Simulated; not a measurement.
The reference is PbSe in the rock salt structure (space group Fm-3m, No. 225).

```
CELL_PARAMETERS angstrom
      0.00000     3.05080     3.05080
      3.05080     0.00000     3.05080
      3.05080     3.05080     0.00000
ATOMIC_POSITIONS crystal
  Pb 0.00000 0.00000 0.00000
  Se 0.50000 0.50000 0.50000
```

Cartesian axes are those of the cell as printed.

Level of theory: PBEsol (PAW, spin-orbit coupling left out).

Before the change:

| Quantity | Result |
|---|---|
| Hole mass | 0.072 mₑ along k, 0.094 mₑ across (at L) |
| Valley order | L along ⟨111⟩ 0.17 eV; a point along ⟨110⟩, about 0.6 Å⁻¹ from Γ 1.03 eV |

The change: the cell is compressed by 0.50 % along z with no lateral relaxation; the atoms relax in the strained cell.

### Question
What happens to the hole mass and valley order?

### Answer
The hole mass goes from 0.072 mₑ along k, 0.094 mₑ across (at L) to 0.065 mₑ along k, 0.091 mₑ across (at L); the valley order (the lowest conduction-band minima on the path, energy above the VBM, named in the base's zone) becomes L along [1-11] 0.15 eV; a point along [1-10], about 0.6 Å⁻¹ from Γ 1.02 eV (base: L along ⟨111⟩ 0.17 eV; a point along ⟨110⟩, about 0.6 Å⁻¹ from Γ 1.03 eV).

With Pb present, leaving out spin-orbit coupling can change the band edges. The levels and masses belong to the bands next to the band gap. Masses are band curvatures over ±0.01 Å⁻¹ around the edge. Along k means along the line from Γ to the band edge. No phonon test of stability was made.
